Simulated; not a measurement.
Output of an unnamed-code run (abridged):

```
WARN dft: RAYON_NUM_THREADS=1 ignored (pool sized by the plan → 1); use --threads N
Pseudopotentials: kind: paw
Pseudopotential: Ag, paw, valence charge 19
Pseudopotential: Se, paw, valence charge 16
Pseudopotential: Al, paw, valence charge 11
Crystal: 8 atoms, lattice volume = 190.672 Å³
Basis set: ecut = 900 eV, 11711 PW (Γ)
Bands: 75, of which v1, the nominal top of the filled ones, is band 62 counted from 1 (61 counted from 0)
Symmetry: 8 space group operations
Space group: I-42d (ITA 122), of the structure as read, at distance tolerance 5.8e-5 Å
k-points: 13 of 64 (time reversal used)
PAW frozen core: Ag, regenerated for the run's functional, and the local potential with it
PAW frozen core: Se, regenerated for the run's functional, and the local potential with it
PAW frozen core: Al, regenerated for the run's functional, and the local potential with it
Initial density: superposition of atomic densities (chi_scale 0.1, normalization cell, long waves kept (reshape's long-wave potential 0.00 eV rms))
Initial wavefunctions: pseudopotential atomic-orbital guess
Eigensolver: davidson
Functional: x = slater, c = lda
SCF iter   1: F=—  HF=-41292.563361 eV  |F-HF|=—  |Δ(HF+E_count)|=         —  Δρ=3.91e-2  dr2=2.72e0  ethr=3.10e-3  ⟨swp⟩=7.4  Hψ=3925  notcnv=0  defer=5
all-band conjugate gradients solve this SCF's bands
preconditioner: auto → Resta (q_TF=auto, 2.539 Å⁻¹)
SCF iter   2: F=—  HF=-41291.766879 eV  |F-HF|=—  |Δ(HF+E_count)|=   7.96e-1  S|Δr|=    0.00e0  Δρ=1.92e-2  dr2=5.96e-1  ethr=2.19e-3  ⟨swp⟩=3.8  Hψ=1890  notcnv=0  defer=92
SCF iter   3: F=—  HF=-41291.548085 eV  |F-HF|=—  |Δ(HF+E_count)|=   2.19e-1  S|Δr|=    0.00e0  Δρ=7.08e-3  dr2=1.09e-1  ethr=4.81e-4  ⟨swp⟩=3.1  Hψ=1361  notcnv=0  defer=92
SCF iter   4: F=—  HF=-41291.514343 eV  |F-HF|=—  |Δ(HF+E_count)|=   3.37e-2  S|Δr|=    0.00e0  Δρ=2.10e-3  dr2=9.82e-3  ethr=8.78e-5  ⟨swp⟩=2.0  Hψ=1789  notcnv=0  defer=92
SCF iter   5: F=—  HF=-41291.512540 eV  |F-HF|=—  |Δ(HF+E_count)|=   1.80e-3  S|Δr|=    0.00e0  Δρ=7.17e-4  dr2=1.78e-3  ethr=7.92e-6  ⟨swp⟩=2.1  Hψ=1726  notcnv=0  defer=92
SCF iter   6: F=—  HF=-41291.512335 eV  |F-HF|=—  |Δ(HF+E_count)|=   2.04e-4  S|Δr|=    0.00e0  Δρ=2.84e-4  dr2=1.61e-4  ethr=1.43e-6  ⟨swp⟩=2.0  Hψ=1470  notcnv=0  defer=92
SCF iter   7: F=—  HF=-41291.512390 eV  |F-HF|=—  |Δ(HF+E_count)|=   5.42e-5  S|Δr|=    0.00e0  Δρ=6.72e-5  dr2=7.51e-6  ethr=1.30e-7  ⟨swp⟩=2.5  Hψ=1488  notcnv=0  defer=92
SCF iter   8: F=—  HF=-41291.512423 eV  |F-HF|=—  |Δ(HF+E_count)|=   3.34e-5  S|Δr|=    0.00e0  Δρ=1.19e-5  dr2=2.43e-7  ethr=6.05e-9  ⟨swp⟩=2.0  Hψ=1631  notcnv=0  defer=92
SCF iter   9: F=-41291.512423 eV  HF=-41291.512423 eV  |F-HF|=1.67e-9  |Δ(HF+E_count)|=   1.54e-7  S|Δr|=    0.00e0  Δρ=1.92e-6  dr2=6.37e-9  ethr=8.06e-11  ⟨swp⟩=13.2  Hψ=5052  notcnv=0
SCF 1 converged in 9 iterations: F = -41291.512423 eV  dr2 = 6.37e-9
SCF converged after 9 iterations
Stability not checked (fill_not_monotonic)
Free energy (F): -41291.512423 eV
Harris-Foulkes:  -41291.512423 eV  (|F-HF|=1.67e-9)
Internal energy: -41291.512423 eV  (E = F + TS)
E sigma→0 (E₀):  -41291.512423 eV
Fermi energy:    8.974035 eV
Step filling:    the computed levels leave a gap of 0.8050 eV = 16.1 smearing widths
--- Per-component energies (eV) ---
  E_band       = -3290.910494
  E_kinetic    = 2325.518010
  E_local      = -22007.124009  (includes V_loc(G=0)·N_el)
  E_nonlocal   = -1450.354808
  E_hartree    = 7843.329984
  E_xc         = -1065.782390
  E_vxc        = -1014.091349  (∫ρ·V_xc dr)
  E_paw        = -13689.981652  (= ΣΔE_a)
  E_vpaw       = 3168.487504  (= ΣTr[D̂ρ^β])
  E_aug_tail   = -0.001194  (compensation charges beyond the density's cutoff)
  E_ewald      = -13257.748425
  E_core_change = 10.632062  (= ΣΔE_core)
  E_smearing   = 0.000000  (= −TS)
  E_closure    = -0.000000  (closes the sum)
  Σ components = -41291.512423   (vs F -41291.512423, Δ=0.00e0)
--- Forces (eV/Å), atoms counted from 1 ---
  atom   1  Ag     0.00000000     0.00000000    -0.00000000
  atom   2  Ag     0.00000000    -0.00000000    -0.00000000
  atom   3  Se     0.47559447     0.00000000    -0.00000000
  atom   4  Se    -0.00000000    -0.47559447     0.00000000
  atom   5  Se    -0.47559447    -0.00000000     0.00000000
  atom   6  Se    -0.00000000     0.47559447     0.00000000
  atom   7  Al     0.00000000    -0.00000000     0.00000000
  atom   8  Al     0.00000000    -0.00000000     0.00000000
  max |Σ_I F_I| component: 6.59e-17 eV/Å
--- Stress (GPa, compression-positive) ---
       -2.243003      -0.000000       0.000000
        0.000000      -2.243003       0.000000
        0.000000       0.000000      -0.968045
  P = ⅓ Tr σ = -1.8180 GPa (-18.180 kbar)
  The stress holds the Pulay correction. Without it, at fixed plane waves, as pw.x and ABINIT print it: P = -1.8240 GPa
--- Band table (eV; the first three rows and the last of 13) ---
  k-point 0: bands = ["-94.2450", "-94.2450", "-82.1661", "-82.1661", "-56.4600", "-56.4599", "-56.4557", "-56.4557", "-56.4556", "-56.4556", "-45.7350", "-45.7341", "-45.7145", "-45.7145", "-45.7140", "-45.7140", "-38.9428", "-38.9426", "-38.9425", [...]
  k-point 1: bands = ["-94.2450", "-94.2450", "-82.1661", "-82.1661", "-56.4600", "-56.4599", "-56.4557", "-56.4557", "-56.4556", "-56.4556", "-45.7348", "-45.7342", "-45.7144", "-45.7144", "-45.7141", "-45.7141", "-38.9428", "-38.9426", "-38.9426", [...]
  k-point 2: bands = ["-94.2450", "-94.2450", "-82.1661", "-82.1661", "-56.4599", "-56.4599", "-56.4557", "-56.4557", "-56.4557", "-56.4557", "-45.7345", "-45.7345", "-45.7142", "-45.7142", "-45.7142", "-45.7142", "-38.9427", "-38.9427", "-38.9426", [...]
  k-point 12: bands = ["-94.2450", "-94.2450", "-82.1661", "-82.1661", "-56.4599", "-56.4599", "-56.4557", "-56.4557", "-56.4556", "-56.4556", "-45.7345", "-45.7345", "-45.7145", "-45.7145", "-45.7139", "-45.7139", "-38.9428", "-38.9428", [...]
```

The structure:

```xyz
8
Lattice="-2.9780 2.9780 5.3750 2.9780 -2.9780 5.3750 2.9780 2.9780 -5.3750" Properties=species:S:1:pos:R:3 pbc="T T T"
Ag     0.0000     0.0000     0.0000
Ag     0.0000     2.9780     2.6875
Se     1.6081     1.4890     1.3437
Se     1.4890     4.3479    -1.3437
Se     1.3699     1.4890     6.7188
Se     1.4890    -1.3699     4.0312
Al     0.0000     0.0000     5.3750
Al     2.9780     0.0000     2.6875
```

Task: What input produced this log?

Result: Other spellings and defaults could give the same log, and not every line can be read from it. The input that was run (DFT, LDA (PW92), plane waves, harder PAW files (source: dft) made with PBE):

Unnamed-code input:
```yaml
crystal:
  lattice:
    - [-2.978000, 2.978000, 5.375000]
    - [2.978000, -2.978000, 5.375000]
    - [2.978000, 2.978000, -5.375000]
  atoms:
    - { symbol: Ag, position: [0.000000, 0.000000, 0.000000] }
    - { symbol: Ag, position: [0.750000, 0.250000, 0.500000] }
    - { symbol: Se, position: [0.375000, 0.395000, 0.520000] }
    - { symbol: Se, position: [0.605000, 0.125000, 0.980000] }
    - { symbol: Se, position: [0.875000, 0.855000, 0.480000] }
    - { symbol: Se, position: [0.145000, 0.625000, 0.020000] }
    - { symbol: Al, position: [0.500000, 0.500000, 0.000000] }
    - { symbol: Al, position: [0.250000, 0.750000, 0.500000] }
basis:
  ecutwfc: 900.0 eV
kpoints:
  mp_grid: { grid: [4, 4, 4] }
hamiltonian:
  xc: lda
  pseudopotentials: { kind: paw, source: dft }
scf:
  occupations: { method: cold, width: 0.05 eV }
output:
  forces: true
  eigenvalues: true
  stress: true
```

The starting cell comes from a database of published, mostly measured structures (it also holds non-ambient and calculated ones), without a prior relaxation at this level. The unnamed code's pressure includes its estimate of the finite-basis (Pulay) stress.

The unnamed code is a quantum-chemistry and plane-wave program.
